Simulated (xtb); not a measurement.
xtb 6.7.1, GFN2-xTB: Ir(ppy)3, 61 atoms. The geometry is a generated start, not checked to be a minimum at this level.

```text
61

Ir    -0.084100     0.074100     0.036100
C      3.000600     2.401900    -2.967700
C      1.823600     3.055200    -2.632200
C      0.922600     2.458800    -1.768300
C      1.148200     1.202600    -1.201400
C      2.362900     0.564800    -1.544700
C      3.269600     1.164300    -2.424500
C      2.618400    -0.742100    -0.947600
C      3.812000    -1.457900    -1.103200
C      3.967800    -2.685400    -0.495000
C      2.923300    -3.196700     0.264400
C      1.776300    -2.435900     0.383600
N      1.625600    -1.250600    -0.191600
H      3.703600     2.858700    -3.650400
H      1.610500     4.029200    -3.052700
H      0.006800     2.984700    -1.530400
H      4.188300     0.665400    -2.700000
H      4.617100    -1.047800    -1.690700
H      4.889500    -3.238300    -0.605800
H      2.999100    -4.153500     0.755700
H      0.939900    -2.786800     0.973800
C     -3.333500     3.550200     0.788600
C     -3.561400     2.678100    -0.268300
C     -2.676400     1.649600    -0.532200
C     -1.532800     1.451800     0.242800
C     -1.318000     2.351500     1.313700
C     -2.216300     3.387400     1.578000
C     -0.116800     2.095200     2.083500
C      0.285400     2.818800     3.207100
C      1.434200     2.471400     3.885500
C      2.173000     1.389400     3.419500
C      1.731700     0.719100     2.298900
N      0.622400     1.045900     1.629300
H     -4.029300     4.351800     0.989900
H     -4.438000     2.807000    -0.888300
H     -2.886000     0.989400    -1.363600
H     -2.042200     4.069600     2.397500
H     -0.312800     3.648900     3.545900
H      1.750700     3.021500     4.758500
H      3.074500     1.071200     3.918600
H      2.296900    -0.124100     1.925400
C     -2.536600    -3.536900     2.181400
C     -1.945900    -2.599100     3.016800
C     -1.280700    -1.510300     2.481200
C     -1.183900    -1.304700     1.105200
C     -1.809700    -2.263100     0.276800
C     -2.471800    -3.369300     0.814500
C     -1.715400    -2.001100    -1.151800
C     -2.359100    -2.757800    -2.134100
C     -2.249400    -2.412200    -3.464300
C     -1.486600    -1.300400    -3.797900
C     -0.867400    -0.596600    -2.784700
N     -0.964500    -0.924300    -1.495200
H     -3.046700    -4.392900     2.600300
H     -2.003200    -2.725600     4.090100
H     -0.825400    -0.799900     3.161500
H     -2.930200    -4.108200     0.172100
H     -2.953800    -3.609900    -1.847300
H     -2.751100    -2.988900    -4.227200
H     -1.376300    -0.982200    -4.822100
H     -0.269400     0.274900    -3.013000
```

```bash
OMP_NUM_THREADS=8 OPENBLAS_NUM_THREADS=1 xtb in.xyz --gfn 2 --opt extreme -P 8 --norestart
```

The program reports basis functions: 178, valence electrons: 180.

Machine: one whole node, Intel Xeon 6 (Granite Rapids), 96 cores on 1 socket, 2 hardware threads a core, 3 L3 cache groups, 3 NUMA nodes.

On 8 threads, 1 BLAS thread this takes 1.7 s. Times are wall-clock medians of two to five runs, from launch to exit, with nothing else on the machine. Processes are pinned to neighbouring cores unless said otherwise. The times hold for this build (conda-forge: gfortran, OpenMP (GNU), OpenBLAS with its own threads). Scratch files lie in a memory file system.

Question: What should be changed to get the same answer (within 1.0 meV in energy of the last geometry) sooner? Keep to 8 cores.

Answer: One answer among several that fit: going from task = --opt extreme to task = --opt, the fastest of the measured ones that keep the result.

```diff
-OMP_NUM_THREADS=8 OPENBLAS_NUM_THREADS=1 xtb in.xyz --gfn 2 --opt extreme -P 8 --norestart
+OMP_NUM_THREADS=8 OPENBLAS_NUM_THREADS=1 xtb in.xyz --gfn 2 --opt -P 8 --norestart
```

Time: 1.7 s to 0.81 s (2.1× as fast). The largest move is in geometry optimisation: 1.6 s to 0.70 s. The count of optimisation cycles goes from 44 to 17. These two results differ by: energy of the last geometry 0.27 meV. Others tried: task = --opt tight (0.96 s); task = --opt vtight (1.4 s).
